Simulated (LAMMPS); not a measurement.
Symmetric tilt boundaries about [001] in Cu (fcc) at 0 K, each the lowest of many starting structures.

Method: classical force field (static), pair style eam/alloy, file AlCu.eam.alloy; code LAMMPS.

| rotation (°) | energy | Σ | excess volume | plane |
|---|---|---|---|---|
| 12.7 | 0.683 J/m² | 41 | 0.17 Å | (910) |
| 14.3 | 0.721 J/m² | 65 | 0.16 Å | (810) |
| 16.3 | 0.756 J/m² | 25 | 0.19 Å | (710) |
| 17.5 | 0.788 J/m² | 173 | 0.20 Å | (13 2 0) |
| 18.9 | 0.807 J/m² | 37 | 0.21 Å | (610) |
| 22.6 | 0.853 J/m² | 13 | 0.25 Å | (510) |
| 24.2 | 0.877 J/m² | 205 | 0.25 Å | (14 3 0) |
| 28.1 | 0.895 J/m² | 17 | 0.30 Å | (410) |
| 31.9 | 0.918 J/m² | 53 | 0.32 Å | (720) |
| 33.4 | 0.920 J/m² | 109 | 0.32 Å | (10 3 0) |
| 36.9 | 0.887 J/m² | 5 | 0.35 Å | (310) |
| 39.3 | 0.932 J/m² | 221 | 0.34 Å | (14 5 0) |
| 40 | 0.939 J/m² | 137 | 0.34 Å | (11 4 0) |
| 41.1 | 0.948 J/m² | 73 | 0.33 Å | (830) |
| 43.6 | 0.957 J/m² | 29 | 0.32 Å | (520) |
| 45.2 | 0.963 J/m² | 169 | 0.33 Å | (12 5 0) |
| 46.4 | 0.958 J/m² | 29 | 0.35 Å | (730) |
| 47.9 | 0.961 J/m² | 97 | 0.34 Å | (940) |
| 49.6 | 0.957 J/m² | 205 | 0.34 Å | (13 6 0) |
| 53.1 | 0.917 J/m² | 5 | 0.35 Å | (210) |
| 56.6 | 0.906 J/m² | 109 | 0.32 Å | (13 7 0) |
| 58.1 | 0.888 J/m² | 53 | 0.30 Å | (950) |
| 59.5 | 0.873 J/m² | 65 | 0.29 Å | (740) |
| 60.5 | 0.859 J/m² | 193 | 0.28 Å | (12 7 0) |
| 61.9 | 0.832 J/m² | 17 | 0.27 Å | (530) |
| 64.9 | 0.806 J/m² | 85 | 0.25 Å | (11 7 0) |
